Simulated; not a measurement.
A user runs the unnamed code on LiTaO₃ (R3c, 10 atoms in the cell) and asks whether the run is sound. The aim is a self-consistent single point with DFT, revPBE, plane waves, PAW files made with PBE.

Cell that was meant: a = 5.4659 Å, b = 5.4659 Å, c = 5.4659 Å, α = 55.90°, β = 55.90°, γ = 55.90°.

Part of the input:

Unnamed-code input:
```yaml
    - { symbol: O, position: [0.633270, 0.885690, 0.275530] }
    - { symbol: O, position: [0.885690, 0.275530, 0.633270] }
    - { symbol: O, position: [0.275530, 0.633270, 0.885690] }
basis:
  ecutwfc: 40
kpoints:
  mp_grid: { grid: [8, 8, 8] }
hamiltonian:
```

Log, with long lists cut:

```
   [... lines left out ...]
PAW frozen core: O, regenerated for the run's functional, and the local potential with it
Initial density: superposition of atomic densities (chi_scale 0.1, normalization cell, long waves kept (reshape's long-wave potential 0.00 eV rms))
Initial wavefunctions: pseudopotential atomic-orbital guess
Eigensolver: davidson
Functional: x = revpbe(κ = 1.245, μ = 0.2195149727645171), c = pbe(β = 0.06672455060314922)
SCF iter   1: F=—  HF=-22826.133179 eV  |F-HF|=—  |Δ(HF+E_count)|=         —  Δρ=9.09e-1  dr2=7.87e2  ethr=3.10e-3  ⟨swp⟩=1.0  Hψ=3912  notcnv=0
all-band conjugate gradients solve this SCF's bands
preconditioner: auto → LDOS
SCF iter   2: F=—  HF=-22306.861231 eV  |F-HF|=—  |Δ(HF+E_count)|=    5.19e2  Δρ=1.46e-1  dr2=4.67e1  ethr=3.10e-3  ⟨swp⟩=3.0  Hψ=6737  notcnv=0  defer=250
   [... lines left out ...]
SCF iter   7: F=—  HF=-22279.059828 eV  |F-HF|=—  |Δ(HF+E_count)|=   2.42e-1  Δρ=5.85e-5  dr2=5.48e-6  ethr=1.47e-10  ⟨swp⟩=11.4  Hψ=14514  notcnv=0
SCF iter   8: F=—  HF=-22279.059828 eV  |F-HF|=—  |Δ(HF+E_count)|=   7.10e-7  Δρ=3.91e-5  dr2=2.51e-6  ethr=4.43e-9  ⟨swp⟩=1.0  Hψ=2636  notcnv=0
SCF iter   9: F=-22279.059827 eV  HF=-22279.059827 eV  |F-HF|=1.20e-8  |Δ(HF+E_count)|=   6.27e-7  Δρ=3.76e-6  dr2=2.54e-8  ethr=1.47e-10  ⟨swp⟩=3.2  Hψ=9908  notcnv=0
SCF 1 converged in 9 iterations: F = -22279.059827 eV  dr2 = 2.54e-8
Free energy (F): -22279.059827 eV
Internal energy: -22279.059492 eV  (E = F + TS)
E sigma→0 (E₀):  -22279.059660 eV
Entropy (-TS):   -0.000335 eV (-0.033 meV/atom)
Fermi energy:    23.652703 eV
--- Forces (eV/Å), atoms counted from 1 ---
  atom   1  Li    -0.00000000    -0.00000011    -3.08402995
  atom   2  Li    -0.00000000    -0.00000011    -3.08402995
  atom   3  Ta     0.00000000     0.00000112    30.90216020
  atom   4  Ta     0.00000000     0.00000112    30.90216020
  atom   5  O     10.91510940    38.22157174    -9.27063786
  atom   6  O    -38.55840710    -9.65802435    -9.27063612
  atom   7  O     27.64329769   -28.56354841    -9.27063544
   [... lines left out ...]
--- Stress (GPa, compression-positive) ---
    -1262.891786      -0.000000      -0.000000
       -0.000000   -1262.891786      -0.000002
       -0.000000      -0.000002   -1329.710516
  P = ⅓ Tr σ = -1285.1647 GPa (-12851.647 kbar)
  The stress holds no Pulay correction (an occupied level lies too near the plane-wave cutoff): it is that at fixed plane waves, as pw.x and ABINIT print it
```

Can these results be used? Check the input.

The run is not sound. The fault is this: a cutoff meant in Ry typed as a bare number, read as eV. A bare number is read in the key's own unit, and eV, Ry (13.6 eV) and Ha (27.2 eV) lie far apart, so the setting ends up far from the one that was meant. To fix it, convert the value to the unit that the key expects. The run converged in 9 iterations without an error; against the sound input the free energy goes up by 144 eV/atom, the pressure goes from 9.16 to -1285 GPa, the largest force goes from 0.171 to 40.82 eV/Å and no clean gap remains on the mesh (levels overlap or are partly filled), against 3.97 eV before.

An input that runs soundly differs in these lines (not the only fix; some lines may just follow from the change or write a value another way):
```diff
-basis:
-  ecutwfc: 40
```

With that input, the run converged in 8 iterations: free energy E − TS (on the zero of these files) -23719.2037 eV; top of the valence band (on the code's own zero) 7.87 eV; gap on the k-point mesh 3.97 eV; pressure 9.16 GPa; largest force (vector length) 0.171 eV/Å (DFT, revPBE, plane waves, PAW files made with PBE).

On the sound input: the starting cell comes from a database of computed structures (which also holds hypothetical and non-ambient phases and stackings), without a prior relaxation at this level. Its lattice was rescaled by a random factor within 2.5 % of one. Spin-orbit coupling is off. With a pressure of about 9 GPa the cell is away from its equilibrium volume at this level. The unnamed code's pressure includes its estimate of the finite-basis (Pulay) stress.
